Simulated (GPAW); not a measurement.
Worked example: self-consistent single point of AlN (P3m1, 16 atoms in the cell) in GPAW.

Method: PBE, GPAW PAW datasets PBE (gpaw-data 1.0.1) (plane waves; GPAW 25.7.0).

The change in words: 2 x 2 x 1 supercell, one Al atom moved by 0.02 angstrom along z; kpts: 6 6 2 → 3 3 2. Reference geometry:
```xyz
4
Lattice="1.5472 -2.6799 0.0000 1.5472 2.6799 0.0000 0.0000 0.0000 4.9551" Properties=species:S:1:pos:R:3 pbc="T T T"
Al     1.5472    -0.8933     2.4775
Al     1.5472     0.8933     0.0000
N      1.5472    -0.8933     4.3704
N      1.5472     0.8933     1.8928
```

Reference input (self-consistent single point, DFT PBE, plane waves, GPAW PAW datasets PBE (gpaw-data 1.0.1)): mode = pw; ecut = 900 eV; xc = PBE; kpts = 6 6 2; mesh shift (steps) = 0 0 0; occupations.name = fermi-dirac; occupations.width = 0.05 eV; nbands = -4; convergence.bands = -2; symmetry.symmorphic = false; symmetry.tolerance = 0.0005; maxiter = 120. This run's input differs from it in these lines:

```diff
@@ -4,10 +4,22 @@
 
-atoms = Atoms(['Al', 'Al', 'N', 'N'],
-              cell=[[1.547225, -2.679872, 0.000000],
-                    [1.547225, 2.679872, 0.000000],
+atoms = Atoms(['Al', 'Al', 'Al', 'Al', 'Al', 'Al', 'Al', 'Al', 'N', 'N', 'N', 'N', 'N', 'N', 'N', 'N'],
+              cell=[[3.094450, -5.359744, 0.000000],
+                    [3.094450, 5.359744, 0.000000],
                     [0.000000, 0.000000, 4.955100]],
-              scaled_positions=[[0.666667, 0.333333, 0.500000],
-                                [0.333333, 0.666667, 0.000000],
-                                [0.666667, 0.333333, 0.882000],
-                                [0.333333, 0.666667, 0.382000]],
+              scaled_positions=[[0.333333, 0.166667, 0.500000],
+                                [0.333333, 0.666667, 0.500000],
+                                [0.833333, 0.166667, 0.500000],
+                                [0.833333, 0.666667, 0.500000],
+                                [0.166667, 0.333333, 0.004036],
+                                [0.166667, 0.833333, 0.000000],
+                                [0.666667, 0.333333, 0.000000],
+                                [0.666667, 0.833333, 0.000000],
+                                [0.333333, 0.166667, 0.882000],
+                                [0.333333, 0.666667, 0.882000],
+                                [0.833333, 0.166667, 0.882000],
+                                [0.833333, 0.666667, 0.882000],
+                                [0.166667, 0.333333, 0.382000],
+                                [0.166667, 0.833333, 0.382000],
+                                [0.666667, 0.333333, 0.382000],
+                                [0.666667, 0.833333, 0.382000]],
               pbc=True)
@@ -16,3 +28,3 @@
             xc='PBE',
-            kpts={'size': (6, 6, 2), 'gamma': True},
+            kpts={'size': (3, 3, 2), 'gamma': True},
             occupations={'name': 'fermi-dirac', 'width': 0.05},
```

The program printed (abridged):

```
     iter     time        total  log10-change:
                         energy   eigst   dens
iter:   1 --:--:--  -135.077536   -0.04
iter:   2 --:--:--  -130.845812   -0.98  -0.56
iter:   3 --:--:--  -118.614683   -0.18  -0.61
iter:   4 --:--:--  -118.880111   -0.62  -1.00
iter:   5 --:--:--  -118.789934   -1.25  -1.20
iter:   6 --:--:--  -118.762358   -1.87  -1.77
iter:   7 --:--:--  -118.828807   -2.03  -2.40
iter:   8 --:--:--  -118.763639   -2.31  -1.93
iter:   9 --:--:--  -118.765372   -2.87  -2.55
iter:  10 --:--:--  -118.763632c  -3.27  -2.50
iter:  11 --:--:--  -118.761745c  -3.29  -2.61
   [... lines left out ...]
iter: 120 --:--:--  -118.761743c  -6.72  -14.26c

Did not converge!

Here are some tips:

1) Make sure the geometry and spin-state is physically sound.
2) Use less aggressive density mixing.
3) Solve the eigenvalue problem more accurately at each scf-step.
4) Use a smoother distribution function for the occupation numbers.
5) Try adding more empty states.
6) Use enough k-points.
7) Don't let your structure optimization algorithm take too large steps.
8) Solve the Poisson equation more accurately.
9) Better initial guess for the wave functions.

See details here:

    https://gpaw.readthedocs.io/documentation/convergence.html
Traceback (most recent call last):
   [... frames left out ...]
gpaw.KohnShamConvergenceError: Did not converge!  See text output for help.
```

The run ended unconverged after 120 iterations. 

The starting cell has typed, rounded lattice constants, without a prior relaxation at this level. Its lattice was rescaled by up to half a per cent. For this run, on top of that: 2 x 2 x 1 supercell, one Al atom moved by 0.02 angstrom along z.

Cost on one core of a shared machine: roughly 7 min.
